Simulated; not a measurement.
A 63-atom cell of W vacancy in beta tungsten (A15), charge 0, off equilibrium (a step of a relaxation). The numbers are results of PBE, PAW (plane waves to 420 eV), not measurements. 4×4×4 shifted k-points, no spin polarisation. The relaxation began from host sites. No random moves were made, so the site's symmetry is held.

```
63
Lattice="10.159 0.000 0.000 0.000 10.159 0.000 0.000 0.000 10.159" Properties=species:S:1:pos:R:3 pbc="T T T"
W      0.000     2.540     1.270
W      0.000     2.540     3.809
W      1.270     0.000     2.540
W      2.540     1.270     0.000
W      2.540     2.540     2.540
W      2.540     3.809     0.000
W      3.809     0.000     2.540
W      0.000     0.000     5.079
W      0.000     2.540     6.349
W      0.000     2.540     8.889
W      1.270     0.000     7.619
W      2.540     1.270     5.079
W      2.540     2.540     7.619
W      2.540     3.809     5.079
W      3.809     0.000     7.619
W      0.000     5.079     0.000
W      0.000     7.619     1.270
W      0.000     7.619     3.809
W      1.270     5.079     2.540
W      2.540     6.349     0.000
W      2.540     7.619     2.540
W      2.540     8.889     0.000
W      3.809     5.079     2.540
W      0.000     5.079     5.079
W      0.000     7.619     6.349
W      0.000     7.619     8.889
W      1.270     5.079     7.619
W      2.540     6.349     5.079
W      2.540     7.619     7.619
W      2.540     8.889     5.079
W      3.809     5.079     7.619
W      5.079     0.000     0.000
W      5.079     2.540     1.270
W      5.079     2.540     3.809
W      6.349     0.000     2.540
W      7.619     1.270     0.000
W      7.619     2.540     2.540
W      7.619     3.809     0.000
W      8.889     0.000     2.540
W      5.079     0.000     5.079
W      5.079     2.540     6.349
W      5.079     2.540     8.889
W      6.349     0.000     7.619
W      7.619     1.270     5.079
W      7.619     2.540     7.619
W      7.619     3.809     5.079
W      8.889     0.000     7.619
W      5.079     5.079     0.000
W      5.079     7.619     1.270
W      5.079     7.619     3.809
W      6.349     5.079     2.540
W      7.619     6.349     0.000
W      7.619     7.619     2.540
W      7.619     8.889     0.000
W      8.889     5.079     2.540
W      5.079     5.079     5.079
W      5.079     7.619     6.349
W      5.079     7.619     8.889
W      6.349     5.079     7.619
W      7.619     6.349     5.079
W      7.619     7.619     7.619
W      7.619     8.889     5.079
W      8.889     5.079     7.619
```

### Question
Which atoms (counted from 1) feel the largest forces, and how much energy is released by the end of this relaxation?

### Answer

```csv
atom,Fx,Fy,Fz,size (eV/Å)
W1,0.00,-0.41,-0.20,0.46
W3,-0.20,0.00,-0.41,0.46
W4,-0.41,-0.20,0.00,0.46
W10,0.00,-0.41,0.20,0.46
W11,-0.20,0.00,0.41,0.46
W26,0.00,0.41,0.20,0.46
W22,-0.41,0.20,0.00,0.46
W17,0.00,0.41,-0.20,0.46
W54,0.41,0.20,0.00,0.46
W47,0.20,0.00,0.41,0.46
W39,0.20,0.00,-0.41,0.46
W36,0.41,-0.20,0.00,0.46
```
Relaxation lowers the energy by 0.14 eV.
